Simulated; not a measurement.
Starting structure for NH2 on the 1x1 (110) surface of bcc Ta, one in a 2x2 cell, started at the site 'bridge Ta-Ta (span 2.9 Å)'.

```xyz
19
Lattice="5.7487 0.0000 0.0000 -1.9162 5.4200 0.0000 0.0000 0.0000 26.5000" Properties=species:S:1:pos:R:3 pbc="T T T"
Ta     0.9581     1.3550     9.8356
Ta     0.0000     4.0650     9.8356
Ta     3.8325     1.3550     9.8356
Ta     2.8744     4.0650     9.8356
Ta     0.0000     0.0000    12.0695
Ta    -0.9581     2.7100    12.0695
Ta     2.8744     0.0000    12.0695
Ta     1.9162     2.7100    12.0695
Ta     0.9581     1.3550    14.4305
Ta     0.0000     4.0650    14.4305
Ta     3.8325     1.3550    14.4305
Ta     2.8744     4.0650    14.4305
Ta     0.0000     0.0000    16.6644
Ta    -0.9581     2.7100    16.6644
Ta     2.8744     0.0000    16.6644
Ta     1.9162     2.7100    16.6644
N     -0.4791     1.3550    18.6444
H      0.3409     1.3550    19.2244
H     -1.2991     1.3550    19.2244
```

Computed with PBE (plane waves to 420 eV, PAW).

Model: 19-atom slab, 6.8 Å thick at the start under the adsorbate (thin: gaps and levels are the slab's own), 5x5x1 mesh, Fermi-Dirac 0.1 eV, dipole correction, 8 atoms held, the rest relaxed; symmetry of the start imposed; no spin, no spin-orbit, no U, no dispersion correction. Held atoms (counted from 1): 1, 2, 3, 4, 5, 6, 7, 8.

Task: Which atoms move most when this structure relaxes, how far, and what energy is gained?

Result: the energy falls by 0.65 eV. At the end it is bonded to 2 Ta. In PBE it is, or lies within 0.03 eV of, the lowest of the starts that converged. Moves over a fifth of the largest (Å, atoms counted from 1):

```
atom     Δx     Δy     Δz
----  -----  -----  -----
H18   -0.01   0.14  -0.16
H19    0.01  -0.14  -0.16
N17    0.00   0.00  -0.19
Ta15  -0.17  -0.04  -0.06
Ta16   0.17   0.04  -0.06
Ta13  -0.08  -0.06   0.14
Ta14   0.08   0.06   0.14
```

Path of the relaxation:

```tsv
step	E − E_final (eV)	largest force component (eV/Å)
1	0.647	2.864
2	0.099	0.451
3	0.030	0.535
4	0.001	0.118
5	0.000	0.033
6	0.000	0.020
```
